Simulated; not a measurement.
Functionals compared on the (110) surface of RuAl in its 1x1 cell (cut with top plane Al + Ru, bottom plane Al + Ru), outermost plane spacing 2.12 Å in the ideal cut, in the program (plane waves, PAW). The structure was relaxed with PBE; the other rows are single points on it, each with its references at the same level. Cutoff 420 eV (500 eV for r2SCAN).

Slab: 12 atoms, Al6Ru6, 10.6 Å thick at the start; k 12x9x1, smearing 0.1 eV, dipole-corrected; all atoms relaxed; symmetry of the start imposed; no spin, no spin-orbit, no U. These notes are the PBE run's.

```csv
functional,surface energy (J/m²),work function of the top face (eV),rough cost of the single point
PBE,2.25,4.72,–
LDA,2.67,4.99,about 70 core-seconds (a rough figure)
PBEsol,…,…,about 60 core-seconds (a rough figure)
RPBE,2.07,4.59,roughly 60 core-seconds
r2SCAN,2.47,4.76,very roughly 100 core-seconds
```

Task: Fill in the missing entries.

Result: 
- PBEsol, surface energy (J/m²): 2.55
- PBEsol, work function of the top face (eV): 4.81

The program is a first-principles code.
